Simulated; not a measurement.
SnO2 (Pa-3, No. 205, 12 atoms in the cell; start mp-697; a measured phase of this formula has another space group), treated with PBEsol (PAW).

Run with plane-wave cutoff 520 eV, 8×8×8 k mesh, Fermi–Dirac smearing 0.01 eV, scalar-relativistic PAW data made under PBE.

Cell (relaxed with PBEsol):

```cif
data_O8Sn4
_chemical_formula_sum 'Sn4 O8'
_space_group_name_H-M_alt 'P 1'
_space_group_IT_number 1
_cell_length_a 5.11227
_cell_length_b 5.11227
_cell_length_c 5.11227
_cell_angle_alpha 90.000
_cell_angle_beta 90.000
_cell_angle_gamma 90.000
loop_
_space_group_symop_operation_xyz
  'x, y, z'
loop_
_atom_site_label
_atom_site_type_symbol
_atom_site_fract_x
_atom_site_fract_y
_atom_site_fract_z
_atom_site_occupancy
Sn1 Sn 0.00000 0.50000 0.50000 1
Sn2 Sn 0.50000 0.50000 0.00000 1
Sn3 Sn 0.50000 0.00000 0.50000 1
Sn4 Sn 0.00000 0.00000 0.00000 1
O1 O 0.33931 0.16069 0.83931 1
O2 O 0.66069 0.83931 0.16069 1
O3 O 0.16069 0.83931 0.33931 1
O4 O 0.83931 0.16069 0.66069 1
O5 O 0.83931 0.33931 0.16069 1
O6 O 0.16069 0.66069 0.83931 1
O7 O 0.66069 0.66069 0.66069 1
O8 O 0.33931 0.33931 0.33931 1
```

Question: Predict the band gap and smallest direct gap on the k points sampled.

Answer: 
* **band gap**: 0.84 eV
* **smallest direct gap on the k points sampled**: 0.93 eV

Spin–orbit coupling is not included.

Computed values are for the static lattice.

Computing time: about 30 core-seconds (a rough figure).

A start named mp-… is a Materials Project structure, which need not be a measured phase.
